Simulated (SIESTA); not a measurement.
Input and output of a self-consistent single point for Al₂Pd (P1, 3 atoms in the cell) (SIESTA).

Method: GGA PBEsol, numerical atomic orbitals DZP, PseudoDojo PBEsol standard norm-conserving potentials (rewritten from UPF to PSML) (SIESTA 5.4.2).

The change in words: atoms moved at random. Reference geometry:
```yaml
crystal:
  lattice:
    - [0.00000, 2.94954, 2.94954]
    - [2.94954, 0.00000, 2.94954]
    - [2.94954, 2.94954, 0.00000]
  atoms:
    - { symbol: Al, position: [0.25000, 0.25000, 0.25000] }
    - { symbol: Al, position: [0.75000, 0.75000, 0.75000] }
    - { symbol: Pd, position: [0.00000, 0.00000, 0.00000] }
```

Reference input (self-consistent single point, DFT, GGA PBEsol, numerical atomic orbitals DZP, PseudoDojo PBEsol standard norm-conserving potentials (rewritten from UPF to PSML)): XC.functional = GGA; XC.authors = PBEsol; potentials = PseudoDojo PBEsol standard; PAO.BasisSize = DZP; PAO.EnergyShift = 0.005 Ry; MeshCutoff = 350 Ry; kgrid.MonkhorstPack = 7 7 7; OccupationFunction = MP; OccupationMPOrder = 0; ElectronicTemperature = 1578.21 K; MaxSCFIterations = 150; SCF.Mixer.Method = Pulay. This run's input differs from it in these lines:

```diff
@@ -18,5 +18,5 @@
 %block AtomicCoordinatesAndAtomicSpecies
-     0.250000000    0.250000000    0.250000000  1
-     0.750000000    0.750000000    0.750000000  1
-     0.000000000    0.000000000    0.000000000  2
+     0.234767000    0.265285000    0.242100000  1
+     0.763979000    0.748628000    0.753525000  1
+     0.001253000   -0.013913000    0.004375000  2
 %endblock AtomicCoordinatesAndAtomicSpecies
```

Output (repeated stretches shortened):

```
        iscf     Eharris(eV)        E_KS(eV)     FreeEng(eV)     dDmax    Ef(eV) dHmax(eV)
   scf:    1    -3780.512027    -3796.837753    -3796.855554  1.549210 -5.819410  1.212724
   scf:    2    -3796.927405    -3796.895440    -3796.913429  0.071242 -5.787032  0.244143
   scf:    3    -3796.907832    -3796.902585    -3796.920880  0.046574 -5.781231  0.116888
   scf:    4    -3796.910005    -3796.906660    -3796.925554  0.073822 -5.789553  0.017142
   scf:    5    -3796.907128    -3796.906925    -3796.925669  0.016204 -5.789691  0.027517
   scf:    6    -3796.906521    -3796.906810    -3796.925589  0.002387 -5.792695  0.063093
   scf:    7    -3796.906984    -3796.906932    -3796.925694  0.002629 -5.790837  0.004259
   scf:    8    -3796.906939    -3796.906936    -3796.925695  0.000192 -5.790757  0.001966
   scf:    9    -3796.906934    -3796.906935    -3796.925695  0.000122 -5.790694  0.000017
   scf:   10    -3796.906935    -3796.906935    -3796.925695  0.000004 -5.790693  0.000013
SCF Convergence by DM+H criterion
max |DM_out - DM_in|         :     0.0000037929
max |H_out - H_in|      (eV) :     0.0000132993
SCF cycle converged after 10 iterations

Using DM_out to compute the final energy and forces

siesta: E_KS(eV) =            -3796.9069

siesta: E_KS - E_eggbox =     -3796.9069

siesta: Atomic forces (eV/Ang):
     1   -0.279655    0.608646   -0.169923
     2   -0.172421   -0.409219   -0.392052
     3    0.453781   -0.201296    0.561851
   Tot    0.001705   -0.001869   -0.000125
   Max    0.608646
   Res    0.393070    sqrt( Sum f_i^2 / 3N )
   Max    0.608646    constrained

Stress tensor Voigt[x,y,z,yz,xz,xy] (kbar):       -6.35       -8.82       -6.18        4.98      -32.57       -8.24
(Free)E + p*V (eV/cell)    -3796.6977
Target enthalpy (eV/cell)    -3796.9257

   [... lines left out ...]
siesta: FreeEng =     -3796.925695
   [... lines left out ...]
siesta:    -0.003961   -0.005142   -0.020329
siesta:    -0.005142   -0.005507    0.003109
siesta:    -0.020329    0.003109   -0.003860

siesta: Cell volume =         51.320474 Ang**3

siesta: Pressure (static):
siesta:                Solid            Molecule  Units
siesta:           0.00004839          0.00034509  Ry/Bohr**3
siesta:           0.00444257          0.03168503  eV/Ang**3
siesta:           7.11778933         50.76502174  kBar
```

The run converged in 10 iterations. Against the reference run the free energy rises by 19.1 meV/atom, the pressure goes from 0.02 to 0.71 GPa and the largest force goes from 0.000 to 0.750 eV/Å.

The starting cell comes from a database of computed structures (which also holds hypothetical and non-ambient phases and stackings), without a prior relaxation at this level. For this run, on top of that: atoms moved at random. Spin polarisation is off. Values carry the incompleteness of an atom-centred basis.
